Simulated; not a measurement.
Cell and atoms of liquid or glassy (it is in mid-quench) Ge28Se28Sn3: The frame is taken from the quench, at a set temperature of 942 K (mean kinetic temperature of the ramp that ends there 976 K), run with the CHGNet potential and a short-range wall. The volume is set by the preparation, not predicted. It is a model cell: composition and starting density were chosen by hand, and all elements were melted together. Levels lie close to the Fermi energy in this frame, and no moments were tried. The stretch lasted under a few ps.

```
Sn3Ge28Se28
1.0
   11.47528     0.00000     0.00000
    0.00000    11.47528     0.00000
    0.00000     0.00000    11.47528
Ge Se Sn
28 28 3
Direct
  0.24819   0.20988   0.30377
  0.70110   0.34703   0.86752
  0.46994   0.35837   0.53273
  0.18908   0.76856   0.35202
  0.52564   0.22637   0.06296
  0.99754   0.78758   0.81960
  0.55241   0.89892   0.89177
  0.94518   0.28744   0.18888
  0.57168   0.44590   0.27922
  0.71472   0.01480   0.41231
  0.73836   0.50653   0.16924
  0.50124   0.61897   0.94469
  0.31289   0.90026   0.77726
  0.47962   0.32399   0.84507
  0.07157   0.83538   0.59301
  0.05173   0.92854   0.94729
  0.95366   0.29264   0.97725
  0.99910   0.08202   0.07192
  0.39058   0.80230   0.02649
  0.64124   0.21819   0.31608
  0.73115   0.11907   0.12859
  0.88116   0.13452   0.68268
  0.49228   0.91903   0.35544
  0.15812   0.61877   0.92636
  0.94788   0.86971   0.18446
  0.21535   0.60602   0.48836
  0.17512   0.40897   0.38831
  0.37300   0.57468   0.24181
  0.16357   0.42271   0.96108
  0.52504   0.73733   0.19880
  0.87862   0.42812   0.82150
  0.71256   0.16864   0.55068
  0.64437   0.46740   0.66234
  0.08252   0.29418   0.52583
  0.86279   0.90424   0.71075
  0.42753   0.18473   0.43064
  0.14482   0.00419   0.50705
  0.65479   0.73105   0.83829
  0.41237   0.65277   0.47014
  0.98411   0.47060   0.27450
  0.83754   0.13480   0.88906
  0.74069   0.91843   0.12133
  0.33020   0.35344   0.70656
  0.89724   0.69046   0.00324
  0.18888   0.03124   0.20498
  0.15443   0.04532   0.78617
  0.33420   0.65264   0.77212
  0.96633   0.74587   0.34943
  0.90617   0.06137   0.33159
  0.31581   0.34858   0.14794
  0.59455   0.84990   0.54577
  0.20391   0.71680   0.14597
  0.99329   0.61692   0.64746
  0.69574   0.58905   0.35080
  0.53107   0.06519   0.78847
  0.45310   0.00608   0.08567
  0.39632   0.94664   0.56144
  0.30465   0.15811   0.98482
  0.84110   0.44098   0.54477
```

These are PBE-D3(BJ), scalar-relativistic without spin-orbit coupling, PAW (unnamed code default set, large-core Se) (plane waves to 420 eV) values and carry that method's errors. Sampling: one k-point at (1/4, 1/4, 1/4); Fermi-Dirac width 0.1 eV; no spin polarisation. One k-point is coarse where levels lie close to the Fermi energy, as here: forces can move by some tenths of an eV/Å on a denser mesh.

### Question
What static pressure (without the ions' kinetic part) does the frame have on this sampling and cutoff?

### Answer
1.67 GPa

### Question
Which atoms bear the largest forces, and how large is the r.m.s. force component?

### Answer
Ge6 (2.77 eV/Å along [-0.25, -0.96, -0.14]), Ge9 (2.66 eV/Å along [-0.73, -0.66, 0.14]), Ge11 (2.34 eV/Å along [0.63, 0.05, -0.78]), Se54 (2.34 eV/Å along [0.47, 0.45, 0.76]), Ge3 (2.09 eV/Å along [0.14, 0.95, 0.27]), Se55 (1.87 eV/Å along [0.00, 0.82, -0.57]), Ge16 (1.81 eV/Å along [0.90, 0.40, 0.18]), Se51 (1.74 eV/Å along [0.97, -0.22, -0.13]). The r.m.s. component is 0.73 eV/Å.
